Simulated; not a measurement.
The parent structure is Ni in the fcc (Cu type) structure (space group Fm-3m, No. 225; ferromagnetic).

```xyz
1
Lattice="0.0000 1.7592 1.7592 1.7592 0.0000 1.7592 1.7592 1.7592 0.0000" Properties=species:S:1:pos:R:3 pbc="T T T"
Ni     0.0000     0.0000     0.0000
```

Level of theory: PBE (PAW, no spin-orbit coupling).

For the base:

```
Item               Result
---------------  --------
Volume per atom  10.89 Å³
```

Modification: the non-magnetic state is imposed and the cell is relaxed again.

### Question
Estimate the effect on the volume per atom.

### Answer
The volume per atom decreases by 0.06 Å³ (10.89 Å³ → 10.83 Å³).

### Question
What happens to the energy relative to the base?

### Answer
The energy rises by 0.06 eV/atom.

Real nickel is ferromagnetic at low temperature, as the base is here. No phonon test of stability was made. Spin-polarised in the final run: base; the other runs are not.
